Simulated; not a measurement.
```yaml
crystal:
  lattice:
    - [7.82299, -0.00082, 0.14871]
    - [-0.00073, 7.82379, 0.09665]
    - [0.23857, 1.99608, 29.82478]
  atoms:
    - { symbol: Ge, position: [0.46742, 0.52211, 0.12780] }
    - { symbol: Ge, position: [0.97542, 0.02601, 0.12220] }
    - { symbol: Si, position: [0.47640, 0.03557, 0.12807] }
    - { symbol: Si, position: [0.97121, 0.53978, 0.12338] }
    - { symbol: Ge, position: [0.72667, 0.31383, 0.03186] }
    - { symbol: Ge, position: [0.31963, 0.80782, 0.03696] }
    - { symbol: Si, position: [0.23047, 0.31141, 0.03057] }
    - { symbol: Si, position: [0.65033, 0.80906, 0.03588] }
    - { symbol: Si, position: [0.71805, 0.04486, 0.07766] }
    - { symbol: Si, position: [0.22763, 0.54156, 0.07760] }
    - { symbol: Si, position: [0.24418, 0.05448, 0.07929] }
    - { symbol: Si, position: [0.71993, 0.55019, 0.08008] }
    - { symbol: Ge, position: [0.45428, 0.46843, 0.31029] }
    - { symbol: Ge, position: [0.95394, 0.97417, 0.31167] }
    - { symbol: Si, position: [0.45326, 0.98209, 0.31016] }
    - { symbol: Si, position: [0.95336, 0.47497, 0.31184] }
    - { symbol: Si, position: [0.46540, 0.26180, 0.17526] }
    - { symbol: Si, position: [0.96579, 0.76564, 0.17187] }
    - { symbol: Si, position: [0.47051, 0.76866, 0.17209] }
    - { symbol: Si, position: [0.97203, 0.27136, 0.16799] }
    - { symbol: Ge, position: [0.72122, 0.25346, 0.21777] }
    - { symbol: Ge, position: [0.21345, 0.75451, 0.21880] }
    - { symbol: Si, position: [0.20680, 0.25380, 0.21769] }
    - { symbol: Si, position: [0.71325, 0.75245, 0.21844] }
    - { symbol: Si, position: [0.70778, 0.98773, 0.26451] }
    - { symbol: Si, position: [0.20291, 0.48474, 0.26463] }
    - { symbol: Si, position: [0.20865, 0.99557, 0.26459] }
    - { symbol: Si, position: [0.71462, 0.49015, 0.26460] }
    - { symbol: Ge, position: [0.43571, 0.41980, 0.49761] }
    - { symbol: Ge, position: [0.93499, 0.83131, 0.49261] }
    - { symbol: Si, position: [0.43467, 0.91739, 0.49905] }
    - { symbol: Si, position: [0.93519, 0.50029, 0.49243] }
    - { symbol: Si, position: [0.44646, 0.20649, 0.36025] }
    - { symbol: Si, position: [0.94644, 0.70795, 0.35803] }
    - { symbol: Si, position: [0.45195, 0.71587, 0.35322] }
    - { symbol: Si, position: [0.95157, 0.21318, 0.35811] }
    - { symbol: Ge, position: [0.69955, 0.19746, 0.40676] }
    - { symbol: Ge, position: [0.20275, 0.69405, 0.40174] }
    - { symbol: Si, position: [0.18882, 0.19339, 0.40601] }
    - { symbol: Si, position: [0.68626, 0.70321, 0.40088] }
    - { symbol: Si, position: [0.68226, 0.92287, 0.45177] }
    - { symbol: Si, position: [0.18687, 0.43269, 0.45125] }
    - { symbol: Si, position: [0.19780, 0.92582, 0.45032] }
    - { symbol: Si, position: [0.69060, 0.45037, 0.44888] }
    - { symbol: Ti, position: [0.49351, 0.82442, 0.95216] }
    - { symbol: Ti, position: [0.89221, 0.02762, 0.94578] }
    - { symbol: Ti, position: [0.28881, 0.23480, 0.94547] }
    - { symbol: Ti, position: [0.69739, 0.42316, 0.94590] }
    - { symbol: Ti, position: [0.09452, 0.62892, 0.94602] }
    - { symbol: Ti, position: [0.60669, 0.16760, 0.81192] }
    - { symbol: Ti, position: [0.00703, 0.36933, 0.81119] }
    - { symbol: Ti, position: [0.40763, 0.57050, 0.81197] }
    - { symbol: Ti, position: [0.80545, 0.76841, 0.81241] }
    - { symbol: Ti, position: [0.20879, 0.96906, 0.81227] }
    - { symbol: Si, position: [0.50981, 0.87516, 0.79140] }
    - { symbol: Si, position: [0.90931, 0.07402, 0.79209] }
    - { symbol: Si, position: [0.30914, 0.27550, 0.79200] }
    - { symbol: Si, position: [0.70841, 0.47444, 0.79232] }
    - { symbol: Si, position: [0.10916, 0.67594, 0.79241] }
    - { symbol: Si, position: [0.58400, 0.13070, 0.96724] }
    - { symbol: Si, position: [0.99010, 0.31607, 0.98319] }
    - { symbol: Si, position: [0.39838, 0.50689, 0.97164] }
    - { symbol: Si, position: [0.79528, 0.71692, 0.96963] }
    - { symbol: Si, position: [0.18853, 0.92764, 0.96652] }
    - { symbol: Si, position: [0.40094, 0.04845, 0.88097] }
    - { symbol: Si, position: [0.79990, 0.24821, 0.87984] }
    - { symbol: Si, position: [0.20010, 0.44875, 0.88008] }
    - { symbol: Si, position: [0.59938, 0.64744, 0.88121] }
    - { symbol: Si, position: [0.00004, 0.84826, 0.88043] }
    - { symbol: Si, position: [0.69981, 0.94842, 0.88103] }
    - { symbol: Si, position: [0.09833, 0.14958, 0.87992] }
    - { symbol: Si, position: [0.50013, 0.34854, 0.87973] }
    - { symbol: Si, position: [0.90200, 0.54765, 0.88010] }
    - { symbol: Si, position: [0.30034, 0.74739, 0.88111] }
    - { symbol: Ti, position: [0.41720, 0.09737, 0.71808] }
    - { symbol: Ti, position: [0.81673, 0.29921, 0.71701] }
    - { symbol: Ti, position: [0.21545, 0.49792, 0.71734] }
    - { symbol: Ti, position: [0.61807, 0.69745, 0.71714] }
    - { symbol: Ti, position: [0.01693, 0.89613, 0.71696] }
    - { symbol: Ti, position: [0.73159, 0.03789, 0.58324] }
    - { symbol: Ti, position: [0.13007, 0.23888, 0.58372] }
    - { symbol: Ti, position: [0.52500, 0.43327, 0.58365] }
    - { symbol: Ti, position: [0.92996, 0.63870, 0.57692] }
    - { symbol: Ti, position: [0.33589, 0.84269, 0.58366] }
    - { symbol: Si, position: [0.43497, 0.14884, 0.54637] }
    - { symbol: Si, position: [0.82875, 0.34107, 0.55941] }
    - { symbol: Si, position: [0.24263, 0.55193, 0.56057] }
    - { symbol: Si, position: [0.62018, 0.73901, 0.55958] }
    - { symbol: Si, position: [0.03805, 0.94676, 0.56290] }
    - { symbol: Si, position: [0.71612, 0.99149, 0.73694] }
    - { symbol: Si, position: [0.11430, 0.19140, 0.73732] }
    - { symbol: Si, position: [0.51450, 0.39235, 0.73727] }
    - { symbol: Si, position: [0.91444, 0.59157, 0.73798] }
    - { symbol: Si, position: [0.31454, 0.79109, 0.73719] }
    - { symbol: Si, position: [0.52426, 0.91822, 0.64930] }
    - { symbol: Si, position: [0.92384, 0.11833, 0.64894] }
    - { symbol: Si, position: [0.32379, 0.31820, 0.64949] }
    - { symbol: Si, position: [0.72385, 0.51948, 0.64800] }
    - { symbol: Si, position: [0.12419, 0.71731, 0.64825] }
    - { symbol: Si, position: [0.62336, 0.21642, 0.64932] }
    - { symbol: Si, position: [0.02457, 0.41827, 0.64833] }
    - { symbol: Si, position: [0.42381, 0.61793, 0.64951] }
    - { symbol: Si, position: [0.82324, 0.81854, 0.64820] }
    - { symbol: Si, position: [0.22488, 0.02029, 0.64950] }
```

The first 44 atoms are the substrate (Si6Ge2), the rest the film (TiSi2-C49).

Method: PBE (plane waves to 420 eV, PAW). Scalar-relativistic, without spin–orbit coupling; the runs are not spin-polarised; PBE gaps are too small against experiment. Its k-point mesh 4×4×1, Fermi–Dirac width 0.05 eV.

Task: Describe the bonding at the interfaces and give the barriers.

Result: A periodic stack without vacuum, C49 TiSi2 (0 1 0) on Si0.75Ge0.25, ordered (0 0 1) (film strained to the substrate, started from cuts of the bulks and a machine-learned relaxation; slabs Ge12Si32 and Ti20Si40, which can lie off the formulas): substrate slab Ge12Si32, film Ti20Si40, surface cells [[-1, 1], [-1, -1]] and [[1, 2], [-2, 1]], film strained by -2.2 and -1.4 %, outermost planes GeSi/GeSi and Si/Si as cut, which need not be the usual terminations and can put a slab off its formula.
* **interface area**: 61.2 Å²
* **period**: 29.79 Å
* **heights between the nearest atoms of the two slabs at the two interfaces**: 1.41 and 1.41 Å
* **Ge–Si contacts across the interfaces within 1.22 times the sum of covalent radii**: 6, mean 2.56 Å
* **Si–Si contacts across the interfaces within 1.22 times the sum of covalent radii**: 6, mean 2.47 Å
* **Ge–Ti contacts across the interfaces within 1.22 times the sum of covalent radii**: 4, mean 2.76 Å
* **Si–Ti contacts across the interfaces within 1.22 times the sum of covalent radii**: 4, mean 2.74 Å
* **hole barrier (PBE)**: 0.21 eV
* **electron barrier (PBE)**: 0.17 eV
